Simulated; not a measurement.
# PBE-D3(BJ) against r2SCAN+rVV10: TiSe2, Li interstitial

The parent structure is a 12-atom supercell of TiSe₂ in the CdI2 type structure (space group P-3m1, No. 164; a = 3.481 Å, c = 5.872 Å; layered, stacked along the Cartesian z axis) at its relaxed geometry.

(Cell as relaxed with PBE-D3(BJ).)

Levels (PAW): PBE-D3(BJ) (420 eV, no spin-orbit coupling); r2SCAN+rVV10 (500 eV, no spin-orbit coupling).

Each level relaxes its own structure.

Now apply this change: one Li atom is added in an open site, starting 2.44 Å (PBE-D3(BJ)) or 2.55 Å (r2SCAN+rVV10) from the nearest host atom, atoms relaxed at fixed cell, starting from a slightly rattled geometry.

| quantity | PBE-D3(BJ) | r2SCAN+rVV10 |
|---|---|---|
| final site of the added atom | 6 Se at 2.47 Å (octahedral) | 6 Se at 2.56 Å (octahedral) |
| pressure | 2.4 GPa | 1.6 GPa |
| largest displacement of a host atom from its site in the perfect cell | 0.04 Å | 0.02 Å |

Both leave the added atom in an octahedral site, with longer Li–Se distances in r2SCAN+rVV10; PBE-D3(BJ)'s pressure lies 0.8 GPa above r2SCAN+rVV10's. Neither level is exact; r2SCAN+rVV10 is the comparison here, not a measurement.

The cell is small, so the values are those of an ordered compound at a high defect concentration; dilute-limit values will differ. All final runs are without spin polarisation.
